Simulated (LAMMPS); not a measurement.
Dislocation glide with the stress varied; first case: a periodic row of edge dislocations in Cu (fcc), 140 Å apart on the (111) plane, under a shear stress of 50 MPa at 300 K (19620 atoms).

Model: classical MD, pair style adp, file AlCu.adp; code LAMMPS.

```json
[
 {"stress (MPa)": "50", "speed": "811 ± 10 m/s", "drag": "1.6e-5 Pa s"},
 {"stress (MPa)": "100", "speed": "1352 ± 7 m/s", "drag": "1.9e-5 Pa s"},
 {"stress (MPa)": "200", "speed": "1523 ± 4 m/s", "drag": "3.4e-5 Pa s"}
]
```

Caution: at such speeds drag grows with speed, so τ b / v is not the low-speed coefficient.

The ± values are statistical; the model's systematic error is not in them.
